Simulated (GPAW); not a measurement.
GPAW run on MnSe (Fm-3m, 2 atoms in the cell): self-consistent single point.

Computed with LDA (Perdew-Wang 92)+U, GPAW PAW datasets LDA (gpaw-data 1.0.1) (plane waves; GPAW).

```
MnSe
1.0
    0.00000     2.74400     2.74400
    2.74400     0.00000     2.74400
    2.74400     2.74400     0.00000
Se Mn
1 1
Direct
  0.50000   0.50000   0.50000
  0.00000   0.00000   0.00000
```
Moments meant for the start (each program seeds them in its own way; μB, in the order of the atoms Se Mn): 0.0 4.0.

Reference input (self-consistent single point, DFT LDA (Perdew-Wang 92), plane waves, GPAW PAW datasets LDA (gpaw-data 1.0.1)): spinpol = true; mode = pw; ecut = 800 eV; xc = LDA; kpts = 5 5 5; mesh shift (steps) = 0 0 0; occupations.name = methfessel-paxton; occupations.width = 0.136 eV; occupations.order = 1; nbands = -6; symmetry.symmorphic = false; symmetry.tolerance = 0.0005. This run's input differs from it in these lines:

```diff
@@ -17,2 +17,3 @@
             xc='LDA',
+            setups={'Mn': ':d,8.0'},
             kpts=(5, 5, 5),
```

Output, abridged:

```
     iter     time        total  log10-change:  magmom
                         energy   eigst   dens
iter:   1 --:--:--   -13.812441                   +4.0037
iter:   2 --:--:--   -14.441960   -0.88  -1.28    +4.7011
iter:   3 --:--:--   -14.306765   -1.63  -1.29    +4.9616
iter:   4 --:--:--   -14.306720   -3.37  -1.83    +4.9370
iter:   5 --:--:--   -14.375709   -2.24  -1.85    +4.9525
iter:   6 --:--:--   -14.323484   -3.19  -1.91    +4.9838
iter:   7 --:--:--   -14.316953   -3.29  -2.57    +4.9942
iter:   8 --:--:--   -14.316387c  -4.72  -3.00    +4.9944
iter:   9 --:--:--   -14.312480c  -4.27  -3.57    +4.9991
iter:  10 --:--:--   -14.316641c  -4.22  -3.45    +4.9976
iter:  11 --:--:--   -14.316708c  -5.72  -3.57    +4.9993
iter:  12 --:--:--   -14.316812c  -5.76  -3.55    +5.0000
iter:  13 --:--:--   -14.316866c  -6.65  -3.41    +4.9999
iter:  14 --:--:--   -14.316817c  -7.07  -3.36    +5.0001
iter:  15 --:--:--   -14.316667c  -5.49  -3.41    +5.0001
iter:  16 --:--:--   -14.316652c  -5.71  -3.73    +5.0000
iter:  17 --:--:--   -14.316649c  -7.11  -4.28c   +5.0001
iter:  18 --:--:--   -14.316633c  -7.00  -4.49c   +5.0002
iter:  19 --:--:--   -14.316654c  -6.37  -4.64c   +5.0000
iter:  20 --:--:--   -14.316653c  -8.06c -4.52c   +5.0000
Converged after 20 iterations.

Dipole moment: (-0.000000, -0.000000, -0.000000) |e|*Ang

Total magnetic moment: (0.000000, 0.000000, 4.999995)
Local magnetic moments:
   0 Se ( 0.000000,  0.000000,  0.021082)
   1 Mn ( 0.000000,  0.000000,  4.606831)

Energy contributions relative to reference atoms: (reference = -97472.645615)

Kinetic:        +33.928441
Potential:      -27.968213
External:        +0.000000
XC:             -20.304703
Entropy (-ST):   +0.000838
Local:           +0.027263
SIC:             +0.000000
--------------------------
Free energy:    -14.316374
Extrapolated:   -14.316653

Spin contamination: 0.000313 electrons
Showing only first 2 kpts
                      Up                     Down
 Kpt  Band  Eigenvalues  Occupancy  Eigenvalues  Occupancy
  0     8     -0.97102    1.00000      8.08008   -0.00000
   [... lines left out ...]
Fermi level: 5.98439
Gap: 1.048 eV
   [... lines left out ...]
Direct/indirect transitions are different
Direct gap: 1.873 eV
Transition at: (s=1->0, k=0, n=7, [0.00, 0.00, 0.00])
Energy (eV): -14.316653

Forces in eV/Ang:
  0 Se    0.00000    0.00000    0.00000
  1 Mn    0.00000    0.00000    0.00000

Stress tensor:
     0.001438     0.000000     0.000000
     0.000000     0.001438    -0.000000
     0.000000    -0.000000     0.001438
Stress (GPa, Voigt): [ 0.2304  0.2304  0.2304 -0.      0.      0.    ]
```

The run converged in 20 iterations. GPAW prints stress with tension positive. Against the reference run the pressure goes from -10.28 to -0.23 GPa and the size of the net moment goes from 2.28 to 2.50 μB/atom.

The starting cell comes from a database of published, mostly measured structures (it also holds non-ambient and calculated ones), without a prior relaxation at this level. With one magnetic atom in the cell only a parallel order is possible, whereas rock-salt MnSe orders antiferromagnetically at low temperature. With U or open f shells several self-consistent states can exist. The gap in the log is that of the ferromagnetic state, taken from the k-points of this mesh only; the reference run without U has no gap.

Cost on one core of a shared machine: roughly 50 s.
